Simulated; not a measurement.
Response to strain in ZnO

Start from ZnO in the wurtzite structure (space group P6_3mc, No. 186; a = 3.2300 Å, c = 5.2144 Å). Axes: x lies along a and z along c of the hexagonal cell.

Strains are applied to the cell and any free atomic positions relax.

Level of theory: plane-wave PAW DFT at the PBEsol level (unnamed code 420 eV), scalar-relativistic without spin-orbit coupling.

Notes on the quantities. energy relative to the base: free energy F.

| uniaxial strain ε_zz (%) | energy relative to the base (meV/atom) |
|---|---|
| 0 | 0.0 |
| 0.6 | 0.3 |
| 1.2 | ? |
| 1.8 | 2.6 |
| 2.4 | 4.6 |
| 3 | 7.1 |

Task: Fit ΔE = Aε² + Bε³ (ε in %) to the rows shown and predict the withheld row.

Result: Least squares on the printed values gives A = 0.829 and B = -0.013 meV/atom (largest residual 0.0 meV/atom); this predicts 1.2 meV/atom, and the run gives 1.1 meV/atom, in agreement.

No phonon test of stability was made.
